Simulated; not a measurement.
# From total energies to the order of phases: HfO2 undoped

Cells of 16 cation and 32 anion sites of HfO2, atoms and cell relaxed at PBE from the phase named, static lattice at 0 K. Energies are per cation site over the monoclinic cell of the same make-up. A relaxation keeps the symmetry of its start, so cells that end above P1 had no distortion open that lowers it, and may be saddles; none was kicked.

Plane-wave PAW runs of the program, PBE at 420 eV, without spin–orbit coupling or a Hubbard term. No spin polarisation.

```
phase                   total energy of the cell, PBE (eV)  volume (Å³)  highest filled to lowest empty level, PBE (eV)  space group at the end
----------------------  ----------------------------------  -----------  ----------------------------------------------  ----------------------
monoclinic                                     -269786.880        567.8                                            4.04                  P2_1/c
polar orthorhombic                             -269785.594        547.6                                            4.41                  Pca2_1
antipolar orthorhombic                         -269785.764        543.1                                            4.27                    Pbca
tetragonal                                     -269784.318        547.1                                            4.67                P4_2/nmc
```

Task: Give each phase's energy per cation site against the monoclinic cell, and name the lowest of the phases shown.

Result: 
- polar orthorhombic: (-269785.594 − (-269786.880)) eV / 16 = +80 meV
- antipolar orthorhombic: (-269785.764 − (-269786.880)) eV / 16 = +70 meV
- tetragonal: (-269784.318 − (-269786.880)) eV / 16 = +160 meV

The monoclinic cell is the lowest of those shown, at 0 K; surfaces, strain and heat, which films add, aren't in these numbers.
